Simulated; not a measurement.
We consider AlN (model structure, started from the HgO type, Fm-3m, No. 225, 6 atoms in the cell; like a known high-pressure phase), described by PBEsol (plane waves, PAW).

Run with plane-wave cutoff 520 eV, 12×12×4 k mesh (along the axes of the cell as run), Fermi–Dirac smearing 0.01 eV, scalar-relativistic PAW data made under PBE.

Cell (relaxed at this level):

```cif
data_Al4N4
_chemical_formula_sum 'Al4 N4'
_space_group_name_H-M_alt 'Fm-3m'
_space_group_IT_number 225
_space_group_name_Hall '-F 4 2 3'
_cell_length_a 4.04526
_cell_length_b 4.04526
_cell_length_c 4.04526
_cell_angle_alpha 90.000
_cell_angle_beta 90.000
_cell_angle_gamma 90.000
loop_
_atom_site_label
_atom_site_type_symbol
_atom_site_symmetry_multiplicity
_atom_site_Wyckoff_symbol
_atom_site_fract_x
_atom_site_fract_y
_atom_site_fract_z
_atom_site_occupancy
Al1 Al 4 a 0.00000 0.00000 0.00000 1
N1 N 4 b 0.50000 0.50000 0.50000 1
```
(The calculation used a cell of 6 atoms; values per cell refer to that cell.)

**Question.** Predict the band gap and bulk modulus.

**Answer.** 
band gap: 4.55 eV (on the SCF k mesh)
bulk modulus: 263 GPa

Note: the bulk modulus is −V dP/dV from two relaxed cells at ±2 % in volume.

The computed numbers hold no vibrational or temperature effects.

It cost around 110 core-seconds (rough) of CPU time.

A model structure was made by putting elements into a prototype or built by hand; it is no filed structure, need not be a known phase, and can be a saddle point held by its symmetry.
